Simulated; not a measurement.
A periodic cell of Nb (bcc) whose third vector is tilted, so that it holds one planar fault; atoms relaxed along the normal.

```
Nb
1.0
    3.31117     0.00000     0.00000
    0.00000     3.31117     0.00000
    3.03524     0.00000    16.55584
Nb
10
Direct
  0.12964   0.00000   0.94948
  0.45369   0.50000   0.05052
  0.86204   0.00000   0.15050
  0.27069   0.50000   0.25016
  0.67900   0.00000   0.35019
  0.08744   0.50000   0.45006
  0.49589   0.00000   0.54994
  0.90434   0.50000   0.64981
  0.31264   0.00000   0.74984
  0.72129   0.50000   0.84950
```

k-points: Γ-centred 12×12×3 mesh; occupations: Fermi-Dirac, 0.10 eV; spin polarisation not allowed. No spin-orbit coupling.

**Question.** By how much is the crystal slipped, and what fault energy does the program with PBE give against the unslipped cell?

**Answer.** On the {100} plane the upper crystal moved by 11/12 of <100>, a shift of (3.04, 0.00) Å; the fault energy is 111 mJ/m² at the held height of the stack.
